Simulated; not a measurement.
Worked example: self-consistent single point of the (100) slab of SnSb (cut from a parent of space group no. 225; 8 atoms in the cell) in the unnamed code.

Method of the run: PBE, harder PAW files (source: dft) (plane waves; the unnamed code).

```yaml
crystal:
  lattice:
    - [4.33456, 0.00000, 0.00000]
    - [-4.33456, 4.33456, 0.00000]
    - [0.00000, 0.00000, 23.19500]
  atoms:
    - { symbol: Sb, position: [0.00000, 0.00000, 0.30179] }
    - { symbol: Sb, position: [0.00000, 0.50000, 0.43393] }
    - { symbol: Sb, position: [0.00000, 0.00000, 0.56607] }
    - { symbol: Sb, position: [0.00000, 0.50000, 0.69821] }
    - { symbol: Sn, position: [0.00000, 0.00000, 0.43393] }
    - { symbol: Sn, position: [0.00000, 0.50000, 0.30179] }
    - { symbol: Sn, position: [0.00000, 0.00000, 0.69821] }
    - { symbol: Sn, position: [0.00000, 0.50000, 0.56607] }
```

Reference input (self-consistent single point, DFT, PBE, plane waves, default PAW files): kpoints.mp_grid.grid = 7 7 1; hamiltonian.xc = pbe; hamiltonian.pseudopotentials = {kind: paw} (the program's default PAW files); scf.occupations.method = fermi_dirac; scf.occupations.width = 0.1 eV. This run's input differs from it in these lines:

Unnamed-code input:
```diff
@@ -19,3 +19,3 @@
   xc: pbe
-  pseudopotentials: { kind: paw }
+  pseudopotentials: { kind: paw, source: dft }
 scf:
```

Output, abridged:

```
SCF iter   1: F=—  HF=-75934.576544 eV  |F-HF|=—  |Δ(HF+E_count)|=         —  Δρ=1.09e-2  dr2=1.23e0  ethr=6.98e-4  ⟨swp⟩=2.5  Hψ=5200  notcnv=0
all-band conjugate gradients solve this SCF's bands
preconditioner: auto → LDOS
SCF iter   2: F=—  HF=-75934.412991 eV  |F-HF|=—  |Δ(HF+E_count)|=   1.64e-1  Δρ=4.22e-3  dr2=7.54e-2  ethr=6.98e-4  ⟨swp⟩=3.7  Hψ=2054  notcnv=0  defer=13
   [... lines left out ...]
SCF iter   5: F=—  HF=-75934.409649 eV  |F-HF|=—  |Δ(HF+E_count)|=   9.74e-5  Δρ=1.10e-4  dr2=4.78e-5  ethr=4.12e-7  ⟨swp⟩=2.0  Hψ=1540  notcnv=0  defer=19
SCF iter   6: F=—  HF=-75934.410015 eV  |F-HF|=—  |Δ(HF+E_count)|=   3.66e-4  Δρ=4.36e-5  dr2=8.10e-6  ethr=2.78e-8  ⟨swp⟩=2.0  Hψ=1739  notcnv=0  defer=27
SCF iter   7: F=—  HF=-75934.410015 eV  |F-HF|=—  |Δ(HF+E_count)|=   2.90e-7  Δρ=8.59e-6  dr2=2.85e-7  ethr=4.71e-9  ⟨swp⟩=3.0  Hψ=2033  notcnv=0  defer=27
SCF iter   8: F=-75934.410015 eV  HF=-75934.410015 eV  |F-HF|=1.24e-8  |Δ(HF+E_count)|=   2.28e-7  Δρ=2.15e-6  dr2=1.96e-8  ethr=5.81e-11  ⟨swp⟩=12.1  Hψ=4448  notcnv=0
SCF 1 converged in 8 iterations: F = -75934.410015 eV  dr2 = 1.96e-8
Free energy (F): -75934.410015 eV
Internal energy: -75934.231174 eV  (E = F + TS)
E sigma→0 (E₀):  -75934.320595 eV
Entropy (-TS):   -0.178841 eV (-22.355 meV/atom)
Fermi energy:    4.312361 eV
--- Forces (eV/Å), atoms counted from 1 ---
  atom   1  Sb     0.00000000     0.00000000    -0.07204280
  atom   2  Sb     0.00000000     0.00000000    -0.35328999
  atom   3  Sb     0.00000000     0.00000000     0.35328999
  atom   4  Sb     0.00000000    -0.00000000     0.07204280
  atom   5  Sn     0.00000000     0.00000000    -0.35417635
  atom   6  Sn     0.00000000     0.00000000     0.26626427
  atom   7  Sn     0.00000000     0.00000000    -0.26626427
  atom   8  Sn     0.00000000     0.00000000     0.35417635
--- Stress (GPa, compression-positive) ---
        0.288727       0.000000       0.000000
        0.000000       0.288727       0.000000
        0.000000       0.000000       0.140608
  P = ⅓ Tr σ = 0.2394 GPa (2.394 kbar)
  The stress holds the Pulay correction. Without it, at fixed plane waves, as pw.x and ABINIT print it: P = 0.2390 GPa
```

The run converged in 8 iterations. Against the reference run the largest force stays at 0.354 eV/Å. The full log also holds: “WARN basis.ecutwfc = 640 eV, the default”.

The starting cell comes from a database of published, mostly measured structures (it also holds non-ambient and calculated ones), without a prior relaxation at this level. The slab is cut from that crystal, and its faces are unrelaxed. Spin-orbit coupling is off.

Cost on one core of a shared machine: roughly 70 s.
